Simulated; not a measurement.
C (diamond, lowered to Imma by the stress), r2SCAN, rigid bands: Condition of this run: biaxial stress in (110) of 22 GPa (compression positive) (the target of the relaxation). band gap 4.09 eV, N_c = 1.92e19 cm⁻³ and N_v = 6.63e18 cm⁻³ at 300 K, conductivity masses along x (a = (0.02, 1.77, 1.75) Å; b = (1.77, 0.02, 1.75) Å; c = (1.78, 1.78, 0.00) Å) of 0.281 mₑ (electrons) and 0.346 mₑ (holes). Take k_BT = 0.02585 eV.

**Question.** What built-in voltage has an abrupt junction with N_A = 1e16 and N_D = 1e17 cm⁻³, all dopants ionised?

**Answer.** V_bi = E_g/e − (k_BT/e) ln(N_c N_v/(N_A N_D)) = 4.09 − 0.02585 × 11.75 = 3.79 V. It follows the computed gap one for one.

**Question.** Find the intrinsic carrier density and the intrinsic Fermi level.

**Answer.** n_i = √(N_c N_v) exp(−E_g/2k_BT) = 1.13e19 × exp(−79.10) = 5.0e-16 cm⁻³. The level lies (k_BT/2) ln(N_v/N_c) = -14 meV from mid-gap (positive towards the conduction band). Each 0.1 eV added to the gap lowers n_i by a factor of 6.9.

**Question.** A film of it is 2 nm thick, with its normal along the direction named. Estimate the confinement energies in an infinite well.

**Answer.** ħ²π²/(2m t²) = 0.376 eV·nm²/(m/mₑ × t²) gives 335 meV for electrons and 272 meV for holes, so the gap would widen to about 4.70 eV. Finite barriers and nonparabolic bands lower this, and with several valleys or bands the heaviest mass along the normal sets the lowest level, not this average.

Rigid, parabolic bands with the computed gap; masses take one relaxation time for all states. Spin-orbit coupling is left out. Geometry: cell and atoms relaxed with PBEsol.
